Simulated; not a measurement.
Input and output of a zone-centre phonon calculation for Zn₃Ag (P-6m2, 4 atoms in the cell).

Level of theory: LDA (PW92), PAW files made with PBE (plane waves).

```
Zn3Ag
1.0
    2.87804     0.00000     0.00000
   -1.43902     2.49246     0.00000
    0.00000     0.00000     8.65170
Zn Ag
3 1
Direct
  0.66667   0.33333   0.50000
  0.33333   0.66667   0.25680
  0.33333   0.66667   0.74320
  0.66667   0.33333   0.00000
```

Reference input (self-consistent single point, DFT, PBEsol, plane waves, PAW files made with PBE): kpoints.mp_grid.grid = 13 13 4; hamiltonian.xc = pbesol; hamiltonian.pseudopotentials = {kind: paw} (an earlier, softer set of the program's PAW files); scf.occupations.method = fermi_dirac; scf.occupations.width = 0.05 eV. This run's input differs from it in these lines:

Input:
```diff
@@ -14,3 +14,3 @@
 hamiltonian:
-  xc: pbesol
+  xc: lda
   pseudopotentials: { paw: { folder: ./paw }, kind: paw }
@@ -18,6 +18,4 @@
   occupations: { method: fermi_dirac, width: 0.05 eV }
-output:
-  forces: true
-  eigenvalues: true
-  stress: true
+phonons:
+  method: dfpt
```

Output (repeated stretches shortened):

```
SCF iter   1: F=—  HF=-17200.217681 eV  |F-HF|=—  |Δ(HF+E_count)|=         —  Δρ=1.37e-1  dr2=3.18e1  ethr=3.10e-3  ⟨swp⟩=7.0  Hψ=29868  notcnv=0
all-band conjugate gradients solve this SCF's bands
preconditioner: auto → Kerker (q_TF=auto, 2.674 Å⁻¹)
SCF iter   2: F=—  HF=-17198.480380 eV  |F-HF|=—  |Δ(HF+E_count)|=    1.74e0  Δρ=7.08e-2  dr2=1.26e1  ethr=3.10e-3  ⟨swp⟩=2.0  Hψ=10365  notcnv=0  defer=92
   [... lines left out ...]
SCF iter  13: F=—  HF=-17196.961781 eV  |F-HF|=—  |Δ(HF+E_count)|=   3.04e-9  Δρ=2.53e-6  dr2=2.36e-9  ethr=2.59e-11  ⟨swp⟩=2.0  Hψ=10375  notcnv=0  defer=142
SCF iter  14: F=—  HF=-17196.961781 eV  |F-HF|=—  |Δ(HF+E_count)|=   1.09e-9  Δρ=4.81e-7  dr2=1.51e-10  ethr=4.29e-12  ⟨swp⟩=2.0  Hψ=10119  notcnv=0  defer=142
SCF iter  15: F=—  HF=-17196.961781 eV  |F-HF|=—  |Δ(HF+E_count)|=  1.09e-11  Δρ=1.46e-7  dr2=1.55e-11  ethr=1.00e-12  ⟨swp⟩=1.0  Hψ=6097  notcnv=0  defer=142
SCF iter  16: F=-17196.961781 eV  HF=-17196.961781 eV  |F-HF|=3.64e-12  |Δ(HF+E_count)|=  3.64e-12  Δρ=2.06e-8  dr2=3.68e-13  ethr=1.00e-12  ⟨swp⟩=10.0  Hψ=31366  notcnv=0
SCF 1 converged in 16 iterations: F = -17196.961781 eV  dr2 = 3.68e-13
DFPT response loops at Γ: preconditioner auto → Kerker (q_TF=auto, 2.674 Å⁻¹) (partly filled bands, converged f_vac=0.000) …
Free energy (F): -17196.961781 eV
Internal energy: -17196.951560 eV  (E = F + TS)
E sigma→0 (E₀):  -17196.956670 eV
Entropy (-TS):   -0.010221 eV (-2.555 meV/atom)
Fermi energy:    12.471316 eV
--- Phonons (Γ-DFPT): 6 representative perturbations + reference, on 189 of 676 k-points (Σ response iterations 23) ---
  k mesh reduced under 2 symmetry operations, with k and −k counted as one. Each operation leaves every solved perturbation unchanged …
  ASR residual: 1.099e-5 → 0.000e0 eV/Å²; symmetrization residual: 8.991e-6 eV/Å²
  ASR residual per site (eV/Å²): 1.22e-6 1.10e-5 1.10e-5 9.08e-6
  Γ frequencies (cm⁻¹): 0.00 0.00 0.00 64.11 64.11 64.82 64.82 84.41 84.41 117.19 138.76 182.12
  non-analytic LO–TO correction: not included (Born effective charges unavailable; polar crystals: no LO–TO splitting at Γ)
```

The run converged in 16 iterations. 

Summary of the result:
Free energy E − TS (on the zero of these files): -17196.9618 eV
Fermi level (on the code's own zero): 12.47 eV
Zone-centre frequencies (cm⁻¹; negative means imaginary): 0, 0, 0, 64, 64, 65, 65, 84, 84, 117, 139, 182

The starting cell comes from a database of computed structures (which also holds hypothetical and non-ambient phases and stackings), without a prior relaxation at this level. Its lattice was rescaled by a random factor within 2.5 % of one.

Cost on one core of a shared machine: roughly 7 min.
